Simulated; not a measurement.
A user runs the unnamed code on a (001) slab of HfAs (cut from a parent of space group no. 191; 12 atoms in the cell) and asks whether the run is sound. The aim is a self-consistent single point with DFT, PBE, plane waves, default PAW files.

Cell that was meant: a = 6.2423 Å, b = 6.2423 Å, c = 21.3958 Å, α = 90.00°, β = 90.00°, γ = 120.00°.

Part of the input:

Unnamed-code input:
```yaml
    - { symbol: As, position: [0.000000, 0.000000, 0.672833] }
    - { symbol: As, position: [0.333333, 0.666667, 0.557609] }
    - { symbol: As, position: [0.666667, 0.333333, 0.557609] }
basis:
  ecutwfc: 40
kpoints:
  mp_grid: { grid: [4, 4, 1] }
hamiltonian:
```

Output (repeated stretches shortened):

```
   [... lines left out ...]
Symmetry: 12 space group operations
Space group: P6mm (ITA 183), of the structure as read, at distance tolerance 9.0e-5 Å
k-points: 4 of 16
Initial density: superposition of atomic densities (neutral atoms: chi_scale 0, normalization atom), corrected by the library's trained network
Initial wavefunctions: pseudopotential atomic-orbital guess
Eigensolver: davidson
Functional: x = pbe(κ = 0.804, μ = 0.2195149727645171), c = pbe(β = 0.06672455060314922)
SCF iter   1: F=—  HF=-117840.856873 eV  |F-HF|=—  |Δ(HF+E_count)|=         —  Δρ=1.67e0  dr2=3.39e4  ethr=1.77e-3  ⟨swp⟩=1.0  Hψ=1656  notcnv=0
all-band conjugate gradients solve this SCF's bands
preconditioner: auto → LDOS
SCF iter   2: F=—  HF=-92995.043065 eV  |F-HF|=—  |Δ(HF+E_count)|=    2.48e4  Δρ=2.68e-1  dr2=2.01e3  ethr=1.77e-3  ⟨swp⟩=25.2  Hψ=8703  notcnv=0
   [... lines left out ...]
SCF iter  11: F=—  HF=-92020.563448 eV  |F-HF|=—  |Δ(HF+E_count)|=   3.02e-5  Δρ=1.03e-4  dr2=1.56e-4  ethr=3.12e-8  ⟨swp⟩=2.0  Hψ=570  notcnv=0  defer=53
SCF iter  12: F=—  HF=-92020.563388 eV  |F-HF|=—  |Δ(HF+E_count)|=   6.00e-5  Δρ=2.29e-5  dr2=7.20e-6  ethr=3.12e-8  ⟨swp⟩=4.2  Hψ=980  notcnv=0  defer=53
SCF iter  13: F=-92020.563385 eV  HF=-92020.563385 eV  |F-HF|=1.05e-8  |Δ(HF+E_count)|=   2.35e-6  Δρ=1.38e-6  dr2=2.06e-8  ethr=4.07e-11  ⟨swp⟩=67.2  Hψ=9872  notcnv=0
SCF 1 converged in 13 iterations: F = -92020.563385 eV  dr2 = 2.06e-8
the forces of this run sum to 5.117e-2 eV/Å along one axis, over √12 times 1.000e-2 eV/Å (the walk's relax.f_tol, or that key's default on a run that moves no …
Free energy (F): -92020.563385 eV
Internal energy: -92020.445581 eV  (E = F + TS)
E sigma→0 (E₀):  -92020.504483 eV
Entropy (-TS):   -0.117804 eV (-9.817 meV/atom)
Fermi energy:    -5.058367 eV
--- Forces (eV/Å), atoms counted from 1 ---
  atom   1  Hf     0.00000000     0.00000000    10.58065558
  atom   2  Hf    -0.00000000    -0.00000000    10.58065558
  atom   3  Hf    -0.00000000    -0.00000000    10.58065558
   [... lines left out ...]
  atom  12  As     0.00000000     0.00000000     9.54482554
--- Stress (GPa, compression-positive) ---
     -488.596610       0.000000       0.000000
       -0.000000    -488.596610      -0.000000
       -0.000000       0.000000    -341.277503
  P = ⅓ Tr σ = -439.4902 GPa (-4394.902 kbar)
  The stress holds the Pulay correction. Without it, at fixed plane waves, as pw.x and ABINIT print it: P = -3407.5770 GPa
```

Is this run sound? If not, what is wrong?

The run is not sound. The fault is this: a cutoff meant in Ry typed as a bare number, read as eV. A bare number is read in the key's own unit, and eV, Ry (13.6 eV) and Ha (27.2 eV) lie far apart, so the setting ends up far from the one that was meant. To fix it, convert the value to the unit that the key expects. The run converged in 13 iterations without an error; against the sound input the free energy rises by 2620 eV/atom and the largest force goes from 2.160 to 35.69 eV/Å.

The sound input it was made from differs as follows (other fixes are possible):
```diff
-basis:
-  ecutwfc: 40
```

With that input, the run converged in 9 iterations: free energy E − TS (on the zero of these files) -123462.4255 eV; Fermi level (on the code's own zero) 2.58 eV; pressure averaged over the cell with its vacuum -6.26 GPa; largest force (vector length) 2.160 eV/Å (DFT, PBE, plane waves, default PAW files).

On the sound input: the starting cell was generated: these elements placed on a structure prototype, without a prior relaxation; it need not be a known phase or ordering of this composition. The slab is cut from that crystal, and its faces are unrelaxed. Its lattice was rescaled in the plane by a random factor within 2.5 % of one. Spin-orbit coupling is off. Spin polarisation is off, though cut faces can carry moments; the slab shows no gap. The two faces of this cut differ, and no dipole correction was used. Forces in this geometry exceed 1 eV/Å.
